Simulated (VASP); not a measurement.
**Li2O: transverse stress against strain**

Li2O (antifluorite, Fm-3m, 8.218 Å³/atom and stress up to 0.01 GPa in the relaxed cell, cube axes along x, y and z) under a strain ε along a cube axis (axis z), the other axes held. PBE in VASP (plane waves, PAW), 600 eV, 12×12×12 Γ-centred mesh, Gaussian smearing 0.05 eV; ions are relaxed, or left where forces stay under 0.02 eV/Å, within the symmetry of each cell. Stress is positive for a compressed cell.

Here s stands for strain and y for stress xx.

```csv
strain (%),stress xx (GPa)
-1.50,0.34
-1.00,0.22
-0.50,0.11
0.00,0.00
0.50,-0.10
1.00,-0.19
1.50,-0.27
3.00,?
```

The 7 complete rows are fitted with a straight line, y against s. Means: s 0, y 0.016. About the means, the sum of products is -1.4300 and the sum of squares of s is 7.0000; the slope is their ratio. Least squares gives y = 0.016 - 0.2043·s. Residuals (row less fit): 0.018, 0.000, -0.008, -0.016, -0.014, -0.002, 0.020; standard error 0.016 (degrees of freedom: 5). The slope gives the elastic constant C12 = 20.4 ± 0.6 GPa (± standard error of the fit, which holds the terms cut off).

Q: What does the fit predict for y at s = 3.00, and how far is the calculated value from it?

A: y = 0.016 - 0.2043 × 3.0 = -0.597 GPa. The calculation gives -0.48 GPa, 0.117 GPa above the prediction (14.3 % of the range of y in the table). The row lies outside the fitted rows, so this is an extrapolation. From the scatter of the fitted rows alone, a prediction at this place has a standard error of 0.025 GPa, so the miss is 4.7 times that.

A polynomial of degree 2 through the 12 other runs of the series gives -0.48 there, so most of the miss is curvature that the fit leaves out. Rows are the converged runs of the series near zero and its far end, less any whose ions stayed unrelaxed beside relaxed ones; series whose fitted rows scatter by over a few per cent of the range, as at a crossing or softening among them, aren't shown in this form. Most that stay on the fit to the last digits aren't either.
